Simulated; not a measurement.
A structure of zinc-blende ZnS (1 1 1) on silicon (1 1 1) (film strained to the substrate, started from cuts of the bulks and a machine-learned relaxation; slabs Si10 and S4Zn4, which can lie off the formulas) off equilibrium:

```xyz
18
Lattice="3.8679 0.0000 -0.0255 1.9339 3.3497 -0.0232 1.2323 0.1686 28.8278" Properties=species:S:1:pos:R:3 pbc="T T T"
Si     1.8741     1.1973     0.4985
Si     2.2388     0.8626     2.8099
Si     4.1900     1.9805     3.5717
Si     4.1993     1.9813     5.9467
Si     2.2679     3.1000     6.7430
Si     2.2736     3.1088     9.1002
Si     2.2810     0.8806     9.8908
Si     2.3217     0.9218    12.2670
Si     4.2693     2.0517    13.0353
Si     4.4383     2.2422    15.3526
S      4.5432     0.0896    16.3608
S      2.7983     1.4670    19.6145
S      4.7806     2.6097    22.7508
S      4.8128     0.3723    25.9013
Zn     4.7186     0.3450    18.8368
Zn     2.8395     1.4927    22.0200
Zn     4.7998     2.6090    25.1195
Zn     5.0152     0.2270    28.4267
```

Method: PBE (plane waves to 420 eV, PAW). Scalar-relativistic, without spin–orbit coupling; the runs are not spin-polarised. Its k-point mesh 7×7×1, Fermi–Dirac width 0.05 eV.

**Question.** What forces act on the atoms (eV/Å, in the order given), and what is the pressure?

**Answer.** 
```
atom      Fx      Fy      Fz
----  ------  ------  ------
Si1    0.125  -0.364   0.265
Si2   -0.104   0.243  -0.224
Si3   -0.160  -0.008   0.219
Si4   -0.093   0.069  -0.003
Si5    0.019  -0.011  -0.080
Si6    0.029   0.036   0.064
Si7   -0.081  -0.030  -0.011
Si8    0.127   0.125  -0.079
Si9   -0.265  -0.156  -0.207
Si10   0.011  -0.108   1.310
S11    0.159   0.210  -0.785
S12   -0.028  -0.049  -0.281
S13   -0.004  -0.016  -0.308
S14    0.091  -0.073   0.228
Zn15   0.076   0.003   0.064
Zn16   0.006  -0.011   0.133
Zn17   0.028  -0.014   0.394
Zn18   0.065   0.155  -0.697
```

Pressure: -0.49 GPa.
